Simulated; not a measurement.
Start from BN in the zinc blende structure (space group F-43m, No. 216; a = 3.625 Å).

Level of theory: Kohn–Sham DFT with the PBE functional, run with PAW and 420 eV plane waves, spin-orbit coupling left out.

One change was made to it. Results:

| quantity | base | after |
|---|---|---|
| gap character | indirect, Γ → X | indirect, Γ → X |
| lattice parameter a | 3.625 Å | 3.540 Å |
| electron mass | 0.91 mₑ along k, 0.30 mₑ across (at X) | 0.89 mₑ along k, 0.30 mₑ across (at X) |

**Question.** What was done to the base?
A) pressure 4.5 GPa
B) pressure 30 GPa
C) pressure −1 GPa
D) pressure 15 GPa
E) pressure 2.1 GPa

**Answer.** B, pressure 30 GPa. For comparison, the electron mass in the other runs: pressure −1 GPa gives 0.92 mₑ along k, 0.30 mₑ across (at X); pressure 15 GPa gives 0.90 mₑ along k, 0.30 mₑ across (at X); pressure 2.1 GPa gives 0.91 mₑ along k, 0.30 mₑ across (at X); pressure 4.5 GPa gives 0.91 mₑ along k, 0.30 mₑ across (at X).

Load acts through the strain it causes; cell and atoms are relaxed under it. Masses are band curvatures over ±0.01 Å⁻¹ around the edge. Along k means along the line from Γ to the band edge. Whether these cells are dynamically stable was not tested. No other phases were tried under pressure.
